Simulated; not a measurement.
A computed series for ZrO2: alloy series

Start from ZrO$_{2}$ in the fluorite structure (space group Fm-3m, No. 225; a = 5.089 Å).

The other end (x = 1) is HfO$_{2}$ in the fluorite structure (space group Fm-3m, No. 225): 10.79 Å³/atom, gap 4.30 eV; this end may not be an ambient phase.

Hf replaces a fraction x of Zr; each row is one arrangement (x, atoms in the cell, starting space group or random), fully relaxed.

Calculations: unnamed code, r2SCAN, PAW, cutoff 500 eV, without spin-orbit coupling.

```csv
Hf fraction x,volume per atom (Å³/atom)
0,10.985
"0.25 (Pmmm, 12 atoms)",10.935
"0.5 (P4/nmm, 12 atoms)",10.885
"0.5 (I4_1/amd, 12 atoms)",10.885
"0.5 (Pmmn, 12 atoms)",10.885
"0.667 (P-3m1, 9 atoms)",?
"0.75 (Pm-3m, 12 atoms)",10.836
"0.75 (Cmmm, 12 atoms)",10.835
"0.75 (Pmmm, 12 atoms)",10.835
1,10.786
```

Problem. Fit V(x) = (1 − x) V(0) + x V(1) − b x(1 − x) with the ends held (b = 0 is Vegard's rule) to the rows shown and predict the withheld row.

Solution. Least squares on the printed values gives b = 0.00 Å³/atom, against 10.852 Å³/atom from the straight line alone (largest residual 0.001 Å³/atom); this predicts 10.852 Å³/atom, and the run gives 10.852 Å³/atom, in agreement.

These are small ordered cells, not random alloys; other orderings at the same x differ. Spin-orbit coupling, missing from the scalar runs, can matter with Hf. Stability against distortions was not tested. This is not the structure that ZrO2 has at room temperature and ambient pressure. This is not the structure that HfO2 has at room temperature and ambient pressure.
